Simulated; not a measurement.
Subject: the surface energy of the Ru(0001) slab, the mean of its two faces. Reaction: 8 Ru (hcp) → cell A.

Cell A: a slab of Ru (hcp, P6₃/mmc) cut along (0001), 8 atoms, hexagonal cell of 2.72 Å (6.4 Å²), symmetry P-3m1, 14.9 Å thick under 16 Å of vacuum, in-plane vectors held at the crystal's; planes from bottom to top: Ru × 8; all atoms within 0.5 Å of the crystal's sites, so no reconstruction; spin state with PBE: run without spin, k-point mesh 20×20×1.
```xyz
8
Lattice="2.7219 0.0000 0.0000 1.3610 2.3573 0.0000 0.0000 0.0000 31.0879" Properties=species:S:1:pos:R:3 pbc="T T T"
Ru     2.7219     1.5715     8.0997
Ru     0.0000     0.0000    10.1633
Ru     2.7219     1.5715    12.3179
Ru     0.0000     0.0000    14.4714
Ru     2.7219     1.5715    16.6165
Ru     0.0000     0.0000    18.7700
Ru     2.7219     1.5715    20.9246
Ru     0.0000     0.0000    22.9882
```

Reference: Ru (hcp, P6₃/mmc), 2 atoms in the cell, a perfect crystal on lattice vectors that match the other cells'; spin state with PBE: run without spin, k-point mesh 20×20×11 on the run's own vectors.

Computed with an electronic-structure code (plane waves, PAW), the program's default PAW set, cutoff 420 eV, 500 eV for r2SCAN. The structures are at rest with PBE, within the held lattices; other levels are single points on them. Neutral cells; Fermi-Dirac smearing of at most 0.10 eV in the solids, energies taken to zero width. The lattices are those relaxed with PBE, so at other levels the solids can be strained, which adds to the spread. A dispersion term (D3(BJ), or D4 for r2SCAN) was computed beside these levels and is taken off wherever the name lacks it. Static lattices, no vibrational contributions. Cells are local rest points, mostly with their start's symmetry. No correction for cell size.

**Question.** What is the computed value (r2SCAN)?

**Answer.** 2.85 J/m², for 8 Ru (hcp) → cell A.

**Question.** What do PBE+D3(BJ) and r2SCAN+D4 give, and how wide is the spread of these three levels?

**Answer.** 
```csv
Method,value (J/m²),less r2SCAN
PBE+D3(BJ),3.45,0.60
r2SCAN+D4,3.09,0.24
```

These three levels span 0.60 J/m² (PBE without dispersion is not among them), from r2SCAN (2.85) to PBE+D3(BJ) (3.45).

The program is a first-principles code.
